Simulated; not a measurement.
We look at the strain energy of Ti2O3, cell A over cell B. The value is E(A) − E(B), in meV per atom.

A: Ti2O3 (corundum, R-3c), 30 atoms in the cell, strained: lattice held at the given values; metallic (partly filled levels) with PBE; spin state with PBE: run without spin, k-point mesh 7×7×2 on the run's own vectors.
```yaml
crystal:
  lattice:
    - [5.10542, 0.00000, 0.00000]
    - [-2.55271, 4.42142, 0.00000]
    - [0.00000, 0.00000, 13.78463]
  atoms:
    - { symbol: Ti, position: [0.66667, 0.33333, 0.17909] }
    - { symbol: Ti, position: [0.66667, 0.33333, 0.48758] }
    - { symbol: Ti, position: [0.33333, 0.66667, 0.32091] }
    - { symbol: Ti, position: [0.00000, 0.00000, 0.34576] }
    - { symbol: O, position: [0.64629, 0.66667, 0.41667] }
    - { symbol: O, position: [0.68705, 0.00000, 0.25000] }
    - { symbol: O, position: [0.33333, 0.97962, 0.41667] }
    - { symbol: O, position: [0.00000, 0.68705, 0.25000] }
    - { symbol: O, position: [0.02038, 0.35371, 0.41667] }
    - { symbol: O, position: [0.31295, 0.31295, 0.25000] }
    - { symbol: Ti, position: [0.33333, 0.66667, 0.51242] }
    - { symbol: Ti, position: [0.33333, 0.66667, 0.82091] }
    - { symbol: Ti, position: [0.00000, 0.00000, 0.65424] }
    - { symbol: Ti, position: [0.66667, 0.33333, 0.67909] }
    - { symbol: O, position: [0.31295, 0.00000, 0.75000] }
    - { symbol: O, position: [0.35371, 0.33333, 0.58333] }
    - { symbol: O, position: [0.00000, 0.31295, 0.75000] }
    - { symbol: O, position: [0.66667, 0.02038, 0.58333] }
    - { symbol: O, position: [0.68705, 0.68705, 0.75000] }
    - { symbol: O, position: [0.97962, 0.64629, 0.58333] }
    - { symbol: Ti, position: [0.00000, 0.00000, 0.84576] }
    - { symbol: Ti, position: [0.00000, 0.00000, 0.15424] }
    - { symbol: Ti, position: [0.66667, 0.33333, 0.98758] }
    - { symbol: Ti, position: [0.33333, 0.66667, 0.01242] }
    - { symbol: O, position: [0.97962, 0.33333, 0.08333] }
    - { symbol: O, position: [0.02038, 0.66667, 0.91667] }
    - { symbol: O, position: [0.66667, 0.64629, 0.08333] }
    - { symbol: O, position: [0.33333, 0.35371, 0.91667] }
    - { symbol: O, position: [0.35371, 0.02038, 0.08333] }
    - { symbol: O, position: [0.64629, 0.97962, 0.91667] }
```

B: Ti2O3 (corundum, R-3c), 30 atoms in the cell, strained: lattice held at the given values; metallic (partly filled levels) with PBE; spin state with PBE: run without spin, k-point mesh 7×7×2 on the run's own vectors.
```
CELL_PARAMETERS angstrom
      5.14381     0.00000     0.00000
     -2.57190     4.45467     0.00000
      0.00000     0.00000    13.57965
ATOMIC_POSITIONS crystal
  Ti 0.66667 0.33333 0.17949
  Ti 0.66667 0.33333 0.48717
  Ti 0.33333 0.66667 0.32051
  Ti 0.00000 0.00000 0.34616
  O  0.64624 0.66667 0.41667
  O  0.68709 0.00000 0.25000
  O  0.33333 0.97958 0.41667
  O  0.00000 0.68709 0.25000
  O  0.02042 0.35376 0.41667
  O  0.31291 0.31291 0.25000
  Ti 0.33333 0.66667 0.51283
  Ti 0.33333 0.66667 0.82051
  Ti 0.00000 0.00000 0.65384
  Ti 0.66667 0.33333 0.67949
  O  0.31291 0.00000 0.75000
  O  0.35376 0.33333 0.58333
  O  0.00000 0.31291 0.75000
  O  0.66667 0.02042 0.58333
  O  0.68709 0.68709 0.75000
  O  0.97958 0.64624 0.58333
  Ti 0.00000 0.00000 0.84616
  Ti 0.00000 0.00000 0.15384
  Ti 0.66667 0.33333 0.98717
  Ti 0.33333 0.66667 0.01283
  O  0.97958 0.33333 0.08333
  O  0.02042 0.66667 0.91667
  O  0.66667 0.64624 0.08333
  O  0.33333 0.35376 0.91667
  O  0.35376 0.02042 0.08333
  O  0.64624 0.97958 0.91667
```

Plane-wave PAW calculations with the program, its default PAW set, cutoff 420 eV, 500 eV for r2SCAN. The structures are at rest with PBE, within the held lattices; other levels are single points on them. HSE06 runs on coarser k-point meshes, mended by the PBE difference between the two meshes. Neutral cells; Fermi-Dirac smearing of at most 0.05 eV in the solids, energies taken to zero width. The lattices are those relaxed with PBE or held as stated, so at other levels the solids can be strained, which adds to the spread. Larger cells are relaxed from a start prepared with the learned potential CHGNet till forces fall under 0.03 eV/Å, which some starts already meet. A dispersion term (D3(BJ), or D4 for r2SCAN) was computed beside these levels and is taken off wherever the name lacks it. The PAW files were made for PBE and serve at the other functionals too. Space groups of crystals are read within 0.01 Å. Static lattices, no vibrational contributions. Cells are local rest points, mostly with their start's symmetry. The state moves with the level: B is free of partly filled levels with HSE06 but metallic or partly filled with PBE. The state moves with the level: B is free of partly filled levels with HSE06+D3(BJ) but metallic or partly filled with PBE.

Levels: PBE, PBE+D3(BJ), RPBE, r2SCAN, HSE06, HSE06+D3(BJ).

**Question.** Say for each level which of the two is the more stable.

**Answer.** too close to call: PBE (-4), PBE+D3(BJ) (-4), RPBE (-3), r2SCAN (-2); Ti2O3 (corundum, R-3c) (B): HSE06 (6), HSE06+D3(BJ) (6) (values in meV/atom; within 4 meV/atom of zero counts as too close to call). The levels shown span 10 meV/atom, from PBE (-4) to HSE06 (6).
